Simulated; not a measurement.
Band gap of SiO₂ (P4₁2₁2, No. 92) at several levels of theory

No measured gap is given here.

```
level (code)              value (eV)  cell (Å³/atom)
---------------------  -------------  --------------
LDA           5.52 (direct)           14.11
PBE           5.77 (direct)           14.11
PBE-D3(BJ)             5.65           13.86
r²SCAN+rVV10  6.35 (direct)           13.49
HSE06         7.56 (direct)           14.11
G0W0@PBEsol   9.26 (direct)           14.27
```

Computed values are for a static lattice.  PBE-D3(BJ): the gap is read on the k mesh or supercell of the run alone and can be too large. Values are at a measured cell, which for G0W0@PBEsol is a larger one than for LDA, PBE and HSE06; PBE-D3(BJ) at the level's own equilibrium cell; r²SCAN+rVV10 at the level's own relaxed cell. Cutoffs and k meshes differ between the levels. The program's density-functional and Hartree–Fock values are scalar-relativistic unless marked +SOC, with PAW data made under PBE.

The program is an electronic-structure code.
